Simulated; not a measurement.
The reference is MgSe in the rock salt structure (space group Fm-3m, No. 225; a = 5.508 Å). Axes: x, y, z lie along the cube axes.

It is then changed as follows: tensile biaxial strain of 0.50 % in the plane normal to [001], as in epitaxy on a mismatched substrate; the out-of-plane cell vector and the atoms relax.

Method: PBE (plane waves to 420 eV, PAW, no SOC).

Task: Give the band edges at the high-symmetry points of the new zone, measured from its valence-band maximum.

Result: 
```
point  valence edge (eV)  conduction edge (eV)
-----  -----------------  --------------------
Γ                   0.00                  2.34
X                  -1.66                  1.76
P                  -2.49                  4.44
N                  -0.54                  3.77
M                  -1.72                  1.73
S                  -1.40                  2.94
S₀                 -1.40                  2.94
R                  -2.43                  4.36
G                  -2.43                  4.36
```

The gap is 1.73 eV, indirect, Γ → M.

Whether these cells are dynamically stable was not tested. k-point labels follow each cell's own Brillouin zone.

The program is a first-principles code.
